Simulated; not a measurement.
Cells marked so need not be the phases stable at ambient conditions, and some may be hypothetical.

 Where the default PAW files enter, the runs use the earlier of the program's two default sets.

The gap is the functional's own, uncorrected, and κ follows it; spin-orbit coupling is left out. Mid-gap values are interpolated between the computed energies.

A. CsH (Pm-3m, CsCl type, not sure to be the ambient phase, 2 atoms a cell, 27.1 Å³ an atom), along the normal of (111)
B. Cs$_{2}$H$_{6}$Pt (Fm-3m, not sure to be the ambient phase, 9 atoms a cell, 20.1 Å³ an atom), along the normal of (111)
C. LiAlH$_{4}$ (I4_1/a, not sure to be the ambient phase, 12 atoms a cell, 8.2 Å³ an atom), along the normal of (001), the tetragonal c axis

Q: Rank these by mid-gap decay constant of the slowest evanescent state (lowest first), as r2SCAN gives it.

A: A (0.24 1/Å), C (0.36 1/Å), B (0.46 1/Å)
